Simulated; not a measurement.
## TeO2: pressure 0.9 GPa

The reference is TeO$_{2}$ (relaxed from an orthorhombic P2_12_12_1 start to space group P4_12_12, No. 92, within 0.01 Å; a = 4.835 Å, b = 4.840 Å, c = 7.469 Å).

It is then changed as follows: cell and atoms relaxed at a pressure of 0.9 GPa.

The values are results of PBEsol (plane waves to 420 eV, PAW, no SOC), earlier PAW set, not measurements. Settings: 6×6×4 k-points, 0.05 eV Fermi–Dirac smearing.

The density increases by 0.12 g/cm³ to 6.19 g/cm³ and the shortest interatomic distance rises by 0.3 pm, from 191.0 pm to 191.3 pm. The enthalpy H = E + PV relative to the base's energy is +0.08 eV/atom and the band gap goes up by 0.019 eV (2.97 eV → 2.98 eV). The gap character is still indirect, k = (1/3, 0, 1/4) in the run's primitive reciprocal basis → k = (0.167, 1/3, 0) in the run's primitive reciprocal basis and the smallest direct gap grows by 0.02 eV, from 3.00 eV to 3.02 eV. The mean gap deformation potential ΔEg/Δln V is -1.0 eV and the width of the top valence band drops by 0.04 eV, from 0.64 eV to 0.60 eV.

Final structure:

```xyz
12
Lattice="4.7995 0.0000 0.0000 0.0000 4.8023 0.0000 0.0000 0.0000 7.4360" Properties=species:S:1:pos:R:3 pbc="T T T"
Te     3.5174     2.4836     2.7887
Te     3.6818     2.3187     6.5068
Te     1.1176     4.7199     4.6473
Te     1.2821     0.0824     0.9293
O      2.3986     0.6726     6.9285
O      4.8006     4.1297     3.2105
O     -0.0011     1.7285     0.5075
O      2.4008     3.0737     4.2255
O      1.8737     1.1971     2.3670
O      0.5260     3.6052     6.0850
O      4.2734     1.2041     5.0690
O      2.9258     3.5982     1.3510
```

Spin-orbit coupling, missing from the scalar runs, can matter with Te. Load acts through the strain it causes; cell and atoms are relaxed under it. Whether these cells are dynamically stable was not tested.

The program is an electronic-structure code.
